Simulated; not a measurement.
## 4 layers of TaSe2, started at antiparallel, shifted by (2/3,1/3) (TaSe2 trigonal-prismatic (1H); facing atoms over hollows or bridges)

The numbers are results of PBE+D3(BJ) (plane waves to 420 eV, PAW), not measurements. No spin–orbit coupling; the runs are not spin-polarised. Its k-point mesh 15×15×1, Fermi–Dirac width 0.05 eV. A dipole correction is on.

The gap between facing atomic planes is 2.84, 2.83, 2.84 Å and the step of the vacuum level across the stack (top less bottom) is 0.00 eV. The work functions of the lower and upper faces is 5.43 and 5.43 eV.

```yaml
crystal:
  lattice:
    - [3.43743, 0.00000, 0.00000]
    - [-1.71871, 2.97690, 0.00000]
    - [0.00000, 0.00000, 40.74000]
  atoms:
    - { symbol: Se, position: [0.66667, 0.33333, 0.23089] }
    - { symbol: Ta, position: [0.33333, 0.66667, 0.27239] }
    - { symbol: Se, position: [0.66667, 0.33333, 0.31331] }
    - { symbol: Se, position: [0.00000, 0.00000, 0.38300] }
    - { symbol: Ta, position: [0.33333, 0.66667, 0.42415] }
    - { symbol: Se, position: [0.00000, 0.00000, 0.46522] }
    - { symbol: Se, position: [0.66667, 0.33333, 0.53478] }
    - { symbol: Ta, position: [0.33333, 0.66667, 0.57585] }
    - { symbol: Se, position: [0.66667, 0.33333, 0.61700] }
    - { symbol: Se, position: [0.00000, 0.00000, 0.68669] }
    - { symbol: Ta, position: [0.33333, 0.66667, 0.72761] }
    - { symbol: Se, position: [0.00000, 0.00000, 0.76911] }
```
